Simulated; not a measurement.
Here is the system:

End structure of the (0001) surface of wurtzite GaN, Ga-terminated, OH on every top atom (bottom of the slab: 3 H on 4 bottom sites):

```xyz
51
Lattice="6.4370 0.0000 0.0000 -3.2185 5.5746 0.0000 0.0000 0.0000 31.0000" Properties=species:S:1:pos:R:3 pbc="T T T"
N      1.6121     0.9275     9.2961
N      4.8248     0.9275     9.2961
N      0.0000     3.7198     9.2961
N      3.2185     3.7164     9.2235
Ga    -0.0001     1.8583     9.9224
Ga     3.2184     1.9407     9.8850
Ga    -1.6808     4.6043     9.8851
Ga     1.6807     4.6043     9.8850
N      0.0000     1.8582    11.8653
N      3.2185     1.8582    11.8653
N     -1.6092     4.6455    11.8653
N      1.6092     4.6455    11.8653
Ga     1.6092     0.9291    12.5116
Ga     4.8277     0.9291    12.5116
Ga     0.0000     3.7164    12.5116
Ga     3.2185     3.7164    12.5116
N      1.6069     0.9329    14.4785
N      4.8313     0.9297    14.4785
N     -0.0003     3.7167    14.4785
N      3.2201     3.7158    14.4803
Ga    -0.0005     1.8615    15.1413
Ga     3.2204     1.8577    15.1359
Ga    -1.6101     4.6486    15.1359
Ga     1.6115     4.6443    15.1359
N     -0.0027     1.8666    17.1040
N      3.2234     1.8531    17.1008
N     -1.6116     4.6542    17.1008
N      1.6138     4.6410    17.1008
Ga     1.6054     0.9386    17.7696
Ga     4.8324     0.9222    17.7697
Ga    -0.0043     3.7266    17.7695
Ga     3.2236     3.7098    17.7683
N      1.5966     0.9534    19.7249
N      4.8409     0.9083    19.7251
N     -0.0128     3.7409    19.7248
N      3.2318     3.6957    19.7242
Ga    -0.0148     1.8750    20.4050
Ga     3.2241     1.8395    20.4052
Ga    -1.6241     4.6622    20.4051
Ga     1.6150     4.6265    20.4052
H      1.5964     0.9365     8.2702
H      4.8404     0.9365     8.2702
H      0.0000     3.7018     8.2702
O     -0.2618     1.9485    22.2333
H      0.3267     2.6346    22.6177
O      3.1625     1.5899    22.2334
H      4.0502     1.7561    22.6192
O     -1.8704     4.7359    22.2334
H     -1.2814     5.4219    22.6174
O      1.5529     4.3764    22.2332
H      2.4403     4.5428    22.6195
```

Set-up: 51 atoms, 14.7 Å thick at the start with caps and adatoms; mesh 4x4x1; 0.025 eV smearing; dipole correction on; single point; no symmetry held, on the structure that PBE left; spin-polarised, ending with about 0.9 μB a cell, a value that depends on the mesh; orders that need a larger cell were not tried, no spin-orbit, no U. The slab shows no gap on its mesh. The program's check for a lower electronic state was not made. It is one candidate, not shown to be the stable structure of the face.

Question: What is the computed work function of the top face (r2SCAN, at the PBE geometry, run with an electronic-structure code)?

Answer: 7.51 eV
